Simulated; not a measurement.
The reference is Ag$_{2}$S in the anti-fluorite structure (space group Fm-3m, No. 225; a = 6.1913 Å). Axes: x, y, z lie along the cube axes.

Structures relaxed with DFT with r2SCAN, PAW potentials and a 500 eV plane-wave cutoff, scalar-relativistic without spin-orbit coupling.

Base:

Simulated powder pattern, Cu Kα1, λ = 1.54056 Å (kinematic, ideal powder, no thermal factors, no anomalous dispersion; the 10 strongest lines at most, above 2 %, up to 2θ = 90°):

| 2θ (°) | I/Imax (%) | hkl |
|---|---|---|
| 24.89 | 4.8 | (111) |
| 28.82 | 74 | (200) |
| 41.21 | 100 | (220) |
| 51.06 | 20 | (222) |
| 59.69 | 16 | (400) |
| 67.61 | 24 | (420) |
| 75.11 | 31 | (422) |
| 89.46 | 10 | (440) |

After one change:

Simulated powder pattern, Cu Kα1, λ = 1.54056 Å (kinematic, ideal powder, no thermal factors, no anomalous dispersion; the 14 strongest lines at most, above 2 %, up to 2θ = 90°):

| 2θ (°) | I/Imax (%) |
|---|---|
| 24.84 | 7.3 |
| 28.27 | 79 |
| 29.72 | 35 |
| 40.41 | 54 |
| 41.48 | 100 |
| 50.96 | 30 |
| 58.47 | 17 |
| 61.71 | 7.2 |
| 66.20 | 13 |
| 66.96 | 13 |
| 69.23 | 11 |
| 74.21 | 33 |
| 76.39 | 15 |
| 87.38 | 5.5 |

Question: What was done to the base?
(A) uniaxial strain ε_zz = +4.78 %
(B) biaxial strain −1.95 %, plane normal [110]
(C) biaxial strain +1.89 %, plane normal [001]
(D) 1 GPa uniaxial tension along z

Answer: C, biaxial strain +1.89 %, plane normal [001]. Its volume per atom is 19.92 Å³ against 19.78 Å³, and its space group is I4/mmm (No. 139).

Relaxations keep the symmetry that start and load share; stability was not tested. At ambient conditions real Ag$_{2}$S is monoclinic (acanthite); the ordered anti-fluorite cell here is an idealised model.
